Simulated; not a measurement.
# Point defect S on the O site in alpha quartz

Calculation: PBE, PAW (plane waves to 420 eV). A supercell of 72 sites (2×2×2 repeats of a cell of 9 atoms) was used; the energies come from a 2×2×2 Γ-centred sampling of its zone. Site at the start: the O site. Charged cells carry a point-charge image correction with potential alignment at far atoms. Dielectric constants: PBE linear response of the host. Host gap at this level: 5.68 eV. A cell of this size leaves errors of a few tenths of an eV. PBE underestimates the host's gap, which shifts levels and can delocalise carriers. Spin–orbit coupling is left out. Each state is the lowest found from its start.

Formation energies E_f are given with the Fermi level at the valence-band maximum. Chemical conditions: Si-rich (Δμ(O) = -4.16 eV, Δμ(S) = -1.03 eV, bounded by SiS2 (Ibam); only phases computed here count, gases as isolated molecules at 0 K). Reference phases: O: O2 molecule in a box, S: S8 molecule in a box.

Charges with a result: +1, 0, −1. Others weren't obtained, and one of them could lie lower, also by skipping a charge.

```tsv
charge	moment (μB)	point group	largest move off a lattice site (Å)	image correction with alignment (eV)	E_f, Si-rich (eV)
+1	1.0	C1	0.66	0.53	0.37
0	not spin-polarised	C1	0.64	0.00	0.86
−1*	quenched	C1	0.64	–	–
```

* At this level the carrier isn't localised at the defect: at charge −1 electrons occupy the conduction band. Such a state is shallow or no state of the defect, and this cell gives it no level.

Point groups are those of the whole cell at tolerances of 0.03 and 0.1 Å ("near" where only the looser one holds); none is given for unsettled states.

Starting moments that weren't kept: charge −1 began with 1 μB and ended with 0.0.

Transition levels above the valence-band maximum: ε(+1/0) = 0.50 eV. On the lower envelope of the bound states, inside the gap: (+1/0) at 0.50 eV.

Flagged in the runs: a doubtful potential alignment, a host whose relaxation on this sampling wasn't shown to rest, a strain field that reaches the edge of the cell.

All states together cost very roughly 100 core-minutes.
